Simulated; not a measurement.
**Sensitivity of a calculation on Re₃B (Pm-3n, 8 atoms in the cell) to its settings**

```
CELL_PARAMETERS angstrom
      4.90083     0.00000     0.00000
      0.00000     4.90083     0.00000
      0.00000     0.00000     4.90083
ATOMIC_POSITIONS crystal
  Re 0.25000 0.00000 0.50000
  Re 0.75000 0.00000 0.50000
  Re 0.00000 0.50000 0.25000
  Re 0.00000 0.50000 0.75000
  Re 0.50000 0.25000 0.00000
  Re 0.50000 0.75000 0.00000
  B  0.00000 0.00000 0.00000
  B  0.50000 0.50000 0.50000
```

Base run A: PBE, self-consistent single point.

Its settings: kpoints.mp_grid.grid = 7 7 7; hamiltonian.xc = pbe; hamiltonian.pseudopotentials = {kind: paw} (the program's default PAW files); scf.occupations.method = cold; scf.occupations.width = 0.2 eV.

The starting cell was generated: these elements placed on a structure prototype, without a prior relaxation; it need not be a known phase or ordering of this composition. Its lattice was rescaled by a random factor within 2.5 % of one. Spin polarisation is off. In the base run, with a pressure of about -27 GPa the cell is away from its equilibrium volume at this level. The program's pressure includes its estimate of the finite-basis (Pulay) stress.

ΔF is the free energy per atom less that of run A. A dash stands where there is no value to compare (another energy zero or no entropy term, no result, no spin, no clean gap, or a mesh too coarse for one). Total energies depend on the potentials, the functional and any Hubbard or dispersion term, so they are compared only between runs that share all of them.

Run A gave: pressure (GPa) -26.80; largest force (eV/Å) 0.000; k-points 20; valence electrons 96.

Runs:
- B: scf.occupations.width: 0.2 eV → 0.3 eV
- C: kpoints.mp_grid.grid: 7 7 7 → 5 5 5
- D: hamiltonian.dispersion: default → d4 [PBE-D4]
- E: 3 x 1 x 1 supercell, mesh divided and rounded up; kpoints.mp_grid.grid: 7 7 7 → 3 7 7
- F: hamiltonian.xc: pbe → pbesol [PBEsol]
- G: scf.occupations.width: 0.2 eV → 0.03 eV
- H: scf.mixing.algorithm: default (the program chose MSR1) → anderson; scf.mixing.beta: default → 0.05
- I: scf.eigensolver.kind: default (the program chose band_cg) → davidson

**Question.** What does run B change against A?

**Answer.** The free energy goes down by 1.3 meV/atom and the pressure hardly changes (-26.80 to -26.79 GPa).

**Question.** What does run F change against A?

**Answer.** The pressure goes from -26.80 to -34.03 GPa.

```tsv
run	ΔF (meV/atom)	pressure (GPa)	largest force (eV/Å)	k-points	valence electrons
A	0.00	-26.80	0.000	20	96
B	-1.27	-26.79	0.000	20	96
C	14.8	-26.32	0.000	10	96
D	–	-32.23	0.000	20	96
E	0.35	-26.88	0.006	20	288
F	–	-34.03	0.000	20	96
G	1.60	-26.86	0.000	20	96
H	0.00	-26.80	0.000	20	96
I	0.00	-26.80	0.000	20	96
```

Keys are those of the program.
